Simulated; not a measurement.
# Worked sum: energy of the reaction between neutral defects in Si (diamond, Fd-3m)

This concerns the energy of the reaction between neutral defects in Si (diamond, Fd-3m). Reaction: 4 cell B → cell A + 648 Si (diamond). A negative value means that the right-hand side lies lower.

A: a supercell of 216 sites of Si (diamond, Fd-3m) with one empty Si site amid 4 Si; S on a Si site (3 Si at 2.32–2.39 Å); S on a Si site (3 Si at 2.39–2.50 Å); S on a Si site (3 Si at 2.21–2.30 Å); S on a Si site (3 Si at 2.33–2.36 Å); Si off the lattice sites (1 S at 2.21 Å and 2 Si at 2.37–2.47 Å); the closest two of these centres are 1.5 Å apart, the farthest 7.9 Å; spin state with PBE: run without spin.

B: a supercell of 216 sites of Si (diamond, Fd-3m) with S on a Si site (4 Si at 2.48 Å); spin state with PBE: run without spin.

The program with PAW potentials; structures come from PBE relaxations, nuclei static, no net charge. The program runs with its PAW set soft_1. Larger cells are relaxed from a start prepared with the learned potential CHGNet till forces fall under 0.03 eV/Å, which some starts already meet. A dispersion term (D3(BJ), or D4 for r2SCAN) was computed beside these levels and is taken off wherever the name lacks it. Space groups of crystals are read within 0.01 Å. Cell B has symmetry P-43m within 0.02 Å and got no random move, so less symmetric positions, which may lie lower, weren't tried.

Total energies of the cells in eV, at zero smearing width. They compare only within one column; the weights balance every element. All three cells were run at a single k-point, which isn't converged for silicon at this size. Much of that error cancels in the sum, but what is left may be a sizeable part of the result.

| cell | atoms | weight | PBE |
|---|---|---|---|
| A: Si:4 S_Si + Si_i + V_Si | 216 | +1 | -138394.14854 |
| B: Si:S_Si | 216 | −4 | -137597.49204 |
| Si (diamond) | 216 | +3 | -137332.20760 |

PBE: (-138394.14854) − 4 × (-137597.49204) + 3 × (-137332.20760) = -0.803 eV.

What follows from the PBE value: Per mole of the reaction as written, -0.803 eV × 96.485 = -77.5 kJ.
